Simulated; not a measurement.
NaNbO3 under a change: holes 1.0×10^22 cm⁻³

Take NaNbO3 in the cubic perovskite structure (space group Pm-3m, No. 221; a = 3.948 Å; a model cell) as the base.

Perturbation: 0.616 holes added to each cell, a density of 1.0×10^22 cm⁻³, with a uniform compensating background at fixed cell and a 300 K Fermi–Dirac width.

Calculations: plane-wave PAW DFT at the r2SCAN level (unnamed code 500 eV), without spin-orbit coupling. k-mesh 12×12×12 (Γ-centred); smearing 0.0259 eV (Fermi–Dirac).

Gap between the host's bands: 2.41 eV (base 2.09 eV)
Gap character: indirect, R → Γ (base indirect, R → Γ)
Fermi level relative to the doped band's edge (positive inside the band; to 0.05 eV): +0.25 eV

Final structure:

```xyz
5
Lattice="3.9483 0.0000 0.0000 0.0000 3.9483 0.0000 0.0000 0.0000 3.9483" Properties=species:S:1:pos:R:3 pbc="T T T"
Na     0.0000     0.0000     0.0000
Nb     1.9742     1.9742     1.9742
O      0.0000     1.9742     1.9742
O      1.9742     1.9742     0.0000
O      1.9742     0.0000     1.9742
```
Cell charge +0.615523.

Cost of the whole job for the changed cell (relaxation, final SCF and bands): roughly 40 core-seconds.

Charged cell with a jellium background: band edges are those of the host's band count, energies are not comparable with the neutral cell, and many-body gap narrowing is missing. Whether these cells are dynamically stable was not tested. Many cubic perovskites are stable only at high temperature; tilts and polar distortions were not tested.
